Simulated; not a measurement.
A geometry from early in the relaxation of the (100) surface of rock-salt TiC, Mg on all Ti sites of the top plane (bottom of the slab: a bare face, its two planes held).

```
CELL_PARAMETERS angstrom
      3.06391     0.00000     0.00000
      0.00000     3.06391     0.00000
      0.00000     0.00000    27.00000
ATOMIC_POSITIONS crystal
  C  0.00000 0.00000 0.30151
  Ti 0.50000 0.50000 0.30151
  C  0.50000 0.50000 0.38175
  Ti 0.00000 0.00000 0.38175
  C  0.00000 0.00000 0.46167
  Ti 0.50000 0.50000 0.46191
  C  0.50000 0.50000 0.54222
  Ti 0.00000 0.00000 0.54191
  C  0.00000 0.00000 0.62217
  Ti 0.50000 0.50000 0.62304
  C  0.50000 0.50000 0.70109
  Mg 0.00000 0.00000 0.70216
```

Slab: 12 atoms, 10.7 Å thick at the start with caps and adatoms (thin: gaps and levels are the slab's own); k 12x12x1, smearing 0.1 eV, dipole-corrected; one frame; held to the start's symmetry, so lower structures may exist; no spin, no spin-orbit, no U.

Which of the free atoms feel forces over three tenths of the largest in PBE, and what are they? Held atoms (counted from 1): 1, 2, 3, 4.



| atom | Fx (eV/Å) | Fy | Fz |
|---|---|---|---|
| Mg12 | 0.00 | 0.00 | 1.10 |
| C9 | 0.00 | 0.00 | -1.01 |
| Ti10 | 0.00 | 0.00 | -0.45 |
| C11 | 0.00 | 0.00 | 0.39 |
